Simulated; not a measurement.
# AgCl: response to strain

Start from AgCl in the rock salt structure (space group Fm-3m, No. 225).

```
AgCl
1.0
    0.00000     2.72374     2.72374
    2.72374     0.00000     2.72374
    2.72374     2.72374     0.00000
Ag Cl
1 1
Direct
  0.00000   0.00000   0.00000
  0.50000   0.50000   0.50000
```

Cartesian axes are those of the cell as printed.

Strains are applied to the cell and any free atomic positions relax; under biaxial strain the out-of-plane vector relaxes too.

Calculations: PBEsol/PAW, without spin-orbit coupling.

```json
[
 {"biaxial strain, plane normal [111], relaxed out of plane (%)": "-2.5", "out-of-plane strain (%)": "4.19"},
 {"biaxial strain, plane normal [111], relaxed out of plane (%)": "-2.08", "out-of-plane strain (%)": "3.50"},
 {"biaxial strain, plane normal [111], relaxed out of plane (%)": "-1.67", "out-of-plane strain (%)": "2.82"},
 {"biaxial strain, plane normal [111], relaxed out of plane (%)": "-1.25", "out-of-plane strain (%)": "?"},
 {"biaxial strain, plane normal [111], relaxed out of plane (%)": "-0.83", "out-of-plane strain (%)": "1.41"},
 {"biaxial strain, plane normal [111], relaxed out of plane (%)": "-0.42", "out-of-plane strain (%)": "0.72"},
 {"biaxial strain, plane normal [111], relaxed out of plane (%)": "0", "out-of-plane strain (%)": "0.00"}
]
```

### Question
Fit ε⊥ = −νε + γε² (strains in %) to the rows shown and predict the withheld row.

### Answer
Least squares on the printed values gives ν = 1.71 (the biaxial Poisson response) and γ = -0.015 (largest residual 0.00 %); this predicts 2.12 %, and the run gives 2.11 %, in agreement.

No phonon test of stability was made.
